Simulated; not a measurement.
Take LiF in the rock salt structure (space group Fm-3m, No. 225) as the base.

```xyz
2
Lattice="0.0000 2.0039 2.0039 2.0039 0.0000 2.0039 2.0039 2.0039 0.0000" Properties=species:S:1:pos:R:3 pbc="T T T"
Li     0.0000     0.0000     0.0000
F      2.0039     2.0039     2.0039
```

Cartesian axes are those of the cell as printed.

The values are results of PBEsol, scalar-relativistic without spin-orbit coupling, not measurements.

Before the change:

| Property | Result |
|---|---|
| Gap character | direct at Γ |
| Band gap | 9.05 eV |

Perturbation: tensile biaxial strain of 0.42 % in the plane normal to [111], as in epitaxy on a mismatched substrate; the out-of-plane cell vector and the atoms relax.

Question: How does this affect the gap character?

Answer: The gap character is still direct at Γ.

Question: Predict the new band gap.

Answer: The band gap shrinks by 0.08 eV, from 9.05 eV to 8.97 eV.

Stability against distortions was not tested. k-point labels follow each cell's own Brillouin zone.
